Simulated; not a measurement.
Here is the system:

End structure of the (210) surface of zinc-blende ZnSe in its 1x1 cell (cut with top plane Zn, bottom plane Zn), relaxed from an ideal cut (the real face may reconstruct), outermost plane spacing 0.64 Å in the ideal cut (one of several cuts of this face), with 1 Zn a cell over the bulk's ratio (in the relaxation Se ended outermost):

```
CELL_PARAMETERS angstrom
      5.73451     0.00000     0.00000
     -2.86725     6.41137     0.00000
      0.00000     0.00000    28.00000
ATOMIC_POSITIONS crystal
  Zn 0.42340 0.56775 0.32972
  Se 0.71422 0.92510 0.30898
  Zn 0.59262 0.17731 0.34827
  Se 0.98237 0.50161 0.35809
  Zn 0.88243 0.81306 0.38059
  Se 0.27380 0.09691 0.41135
  Zn 0.17394 0.40508 0.43053
  Se 0.58239 0.70302 0.45200
  Zn 0.47776 0.99489 0.47938
  Se 0.87873 0.30002 0.50001
  Zn 0.78271 0.60509 0.52063
  Se 0.17939 0.89699 0.54800
  Zn 0.06885 0.19499 0.56949
  Se 0.47690 0.50314 0.58870
  Zn 0.36922 0.78695 0.61939
  Se 0.78083 0.09838 0.64197
  Zn 0.71542 0.42266 0.65174
  Se 0.08923 0.67498 0.69102
  Zn 0.15578 0.03208 0.67012
```

Set-up: 19 atoms, Se9Zn10, 11.5 Å thick at the start; mesh 5x4x1; 0.025 eV smearing; dipole correction on; all atoms relaxed; no symmetry held; no spin (no spin-polarised run to compare, though such a face may carry moments), no spin-orbit, no U. The slab shows no gap over 0.04 eV on its mesh.

Q: Estimate the work function of the top face that PBE returns for this input.

A: 4.39 eV

Q: Estimate the ionisation potential (bulk valence edge below the top vacuum level) that PBE returns for this input.

A: 5.56 eV
